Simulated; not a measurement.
An input (PBE, PAW, cutoff 420 eV, no spin-orbit coupling):

Input:
```yaml
crystal:
  lattice:
    - [3.1696634527, 0, 0]
    - [0, 3.1696634527, 0]
    - [1.5848317263, -1.5848317263, 2.1197747703]
  atoms:
    - { symbol: P, position: [0, 0, 0] }
    - { symbol: B, position: [0.5, 0.5, 0] }
basis: { ecutwfc: 420, ecutrho_ratio: 4, xc_grid: 2, fft_grid_basis: typed }
kpoints: { mp_grid: { grid: [23, 23, 23] } }
hamiltonian:
  xc: pbe
  dispersion: none
  pseudopotentials: { kind: paw }
scf: { occupations: { method: fermi_dirac, width: 0.1 } }
relax: { f_tol: 0.005, max_steps: 50, cell: { stress_tol: 0.01, fix: [a, b, gamma] } }
output: { forces: true, stress: true }
checkpoint: { write: state.ck, write_every: 1000 }
```

Which symmetry and how many k-points will the program report, and about how many plane waves at Γ?

Space group I4/mmm (ITA 139) with 16 operations, k-points 936 of 12167, and 395 plane waves at Γ.

And the final pressure?

-5.53 GPa (compression positive).

The cells carry an imposed strain or load. No phonon test of stability was made. The final runs are not spin-polarised. The cell was made from BP in the rock salt structure (space group Fm-3m, No. 225; a hypothetical phase, not in the database extracts checked) by this change: biaxial strain +3.75 %, plane normal [001], relaxed out of plane.
